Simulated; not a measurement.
MnNiGe under a change: uniaxial stress, 8 GPa compression along z

Consider MnNiGe (space group P6_3/mmc, No. 194; a = 4.009 Å, c = 5.162 Å; ferromagnetic; a cell from a computed database, its experimental status unchecked). Axes: x lies along a and z along c of the hexagonal cell.

Modification: uniaxial stress, 8 GPa compression along z; all other stress components relax to zero.

The values are results of PBEsol (PAW, spin-orbit coupling left out), not measurements. Γ-centred 13×13×9 mesh, Fermi–Dirac width 0.05 eV.

- Space group = P6_3/mmc (No. 194) (base P6_3/mmc (No. 194))
- Shortest interatomic distance = 2.326 Å (base 2.315 Å)
- Energy relative to the base (free energy F) = +7.9 meV/atom
- Band gap = zero (base zero)
- Magnetic state = ferromagnetic (base ferromagnetic)
- Largest site moment = 2.47 μB (base 2.55 μB)
- Strain response (xx, yy, zz) = (+0.50, +0.50, −2.72) % (rough)

Cost of the whole job for the changed cell (relaxation, final SCF and bands): around 10 core-minutes (rough).

The magnetic state is the one reached from the starting moments; the real material's order can differ, and small cells can't hold many antiferromagnetic ones. Without a gap, meshes like the base's 13×13×9 leave anisotropic stresses uncertain by several tenths of a GPa, and small strain energies with them. Stability under load was not tested beyond the relaxation.
